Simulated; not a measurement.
Starting geometry of a relaxation of a model of amorphous Si14Al12O46, as a machine-learned potential (CHGNet) left it. It is a model cell: composition and starting density were chosen by hand, and all elements were melted together.

```
Al6O23Si7
1.0
    9.91713     0.00000     0.00000
    0.00000     9.91713     0.00000
    0.00000     0.00000     9.91713
Si Al O
14 12 46
Direct
  0.35891   0.20354   0.34644
  0.76649   0.27990   0.06786
  0.97815   0.30873   0.43785
  0.61715   0.13778   0.85162
  0.84626   0.74333   0.01387
  0.41994   0.91959   0.87583
  0.46643   0.62481   0.82566
  0.13285   0.68808   0.16401
  0.44728   0.49999   0.56624
  0.98196   0.13708   0.18379
  0.62799   0.80445   0.21146
  0.20971   0.47921   0.39022
  0.83532   0.77668   0.46896
  0.67115   0.98141   0.47345
  0.87035   0.47468   0.86958
  0.65916   0.29476   0.36350
  0.32965   0.94116   0.16431
  0.14707   0.06477   0.90309
  0.10104   0.90603   0.36907
  0.36416   0.97786   0.55863
  0.10561   0.08268   0.63263
  0.85867   0.94157   0.76172
  0.36442   0.23409   0.68376
  0.62771   0.52977   0.08348
  0.74107   0.47794   0.56980
  0.17618   0.59394   0.88154
  0.49346   0.89224   0.19907
  0.35435   0.94169   0.72958
  0.03086   0.99758   0.77293
  0.50908   0.22751   0.29833
  0.70649   0.13115   0.43840
  0.53139   0.60042   0.67110
  0.51242   0.52489   0.94716
  0.28413   0.95125   0.98091
  0.02428   0.54517   0.83724
  0.59937   0.64518   0.21428
  0.35207   0.15785   0.51445
  0.79193   0.90585   0.58009
  0.52169   0.93144   0.50518
  0.82026   0.36679   0.44366
  0.27493   0.34243   0.32656
  0.07604   0.12497   0.04896
  0.00665   0.27215   0.27895
  0.86485   0.80286   0.86484
  0.77927   0.59078   0.99482
  0.21481   0.16560   0.76102
  0.08304   0.43047   0.48504
  0.74137   0.83815   0.09800
  0.98299   0.72809   0.10789
  0.33639   0.56467   0.45917
  0.49854   0.77700   0.88575
  0.99781   0.01006   0.28147
  0.28913   0.07600   0.26965
  0.22480   0.64347   0.03983
  0.88974   0.34883   0.99030
  0.69386   0.38338   0.18238
  0.64274   0.25500   0.96300
  0.52543   0.02772   0.93526
  0.72006   0.85533   0.35709
  0.98919   0.78375   0.43059
  0.57933   0.42515   0.48920
  0.30803   0.63179   0.78290
  0.52257   0.18553   0.72918
  0.77842   0.43844   0.73000
  0.00171   0.18466   0.54117
  0.20380   0.82561   0.23558
  0.35619   0.40084   0.65638
  0.77636   0.63799   0.51180
  0.13737   0.57269   0.27736
  0.81951   0.14467   0.14329
  0.75463   0.07198   0.79782
  0.18665   0.95767   0.52046
```

Level of theory: PBE, scalar-relativistic without spin-orbit coupling (plane waves to 420 eV, PAW). Sampling: the zone centre alone; Fermi-Dirac width 0.02 eV; no spin polarisation. The cell may change its volume and shape.

Bonds are counted up to Si-Si 2.60 Å, Si-Al 2.55 Å, Si-O 1.98 Å, Al-Al 2.66 Å, Al-O 2.18 Å, O-O 1.58 Å. Two cations that share two anions don't count as bonded, nor two that share one unless they lie closer than Si-Si 2.38 Å, Si-Al 2.48 Å, Al-Al 2.59 Å.

Question: What does the relaxation do?

Answer: The energy falls by 22 meV/atom in 26 steps, and the largest force component goes from 0.39 to 0.027 eV/Å. The calculation finished and met its thresholds. The volume changes by +3.5 %, to 1009.5 Å³ (the energy change holds a step of up to some meV/atom where a fresh plane-wave basis is taken at the new cell). Stress components of up to 0.0 GPa stay. Mean coordination at one set of cut-offs (metal atoms count anions alone where O, N, F or Cl are present): Si 4.00 to 4.00, Al 4.00 to 4.08, O 2.26 to 2.28.

Question: Which 12 atoms move most, and how (Å, apart from the cell's own change and a common shift)?

Answer: 
| atom | dx | dy | dz |
|---|---|---|---|
| O62 | 0.15 | -1.29 | 0.75 |
| O35 | 0.15 | -0.87 | 0.51 |
| O55 | -0.97 | 0.27 | 0.07 |
| O51 | -0.70 | -0.38 | 0.18 |
| O57 | -0.45 | -0.58 | 0.34 |
| O54 | -0.44 | 0.49 | -0.39 |
| O58 | 0.14 | -0.62 | -0.27 |
| Al24 | 0.61 | -0.07 | 0.06 |
| Al26 | -0.02 | -0.50 | 0.31 |
| O33 | 0.56 | 0.03 | 0.09 |
| O36 | 0.53 | -0.01 | 0.04 |
| O49 | -0.07 | 0.35 | 0.32 |
